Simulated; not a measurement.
The reference is PbTe in the rock salt structure (space group Fm-3m, No. 225; a = 6.443 Å). Axes: x, y, z lie along the cube axes.

All numbers come from PBEsol (plane waves to 420 eV, PAW, scalar-relativistic without spin-orbit coupling).

For the base:

- Shortest interatomic distance: 3.221 Å
- Band gap: 0.65 eV

It is then changed as follows: a free-standing slab of 2 layers (4 atoms, 2 a layer) is cut normal to the z axis, with 15 Å of vacuum and the in-plane cell held at bulk.

What does the calculation give for the shortest interatomic distance after the change?

The shortest interatomic distance drops by 0.231 Å to 2.990 Å.

How does this affect the gap character?

The gap character comes out as direct at k = (0, 0.429, 0) in the run's primitive reciprocal basis.

What happens to the band gap?

The band gap rises by 0.515 eV, from 0.65 eV to 1.16 eV.

Predict the new excess energy per area of both faces.

The excess energy per area of both faces (slab less bulk energy over the cell's area: twice a surface energy) is 0.37 J/m².

The excess energy carries the mismatch between the slab's and the bulk's meshes. Spin-orbit coupling, missing from the scalar runs, can matter with Pb and Te. No phonon test of stability was made. k-point labels follow each cell's own Brillouin zone.

The program is an electronic-structure code.
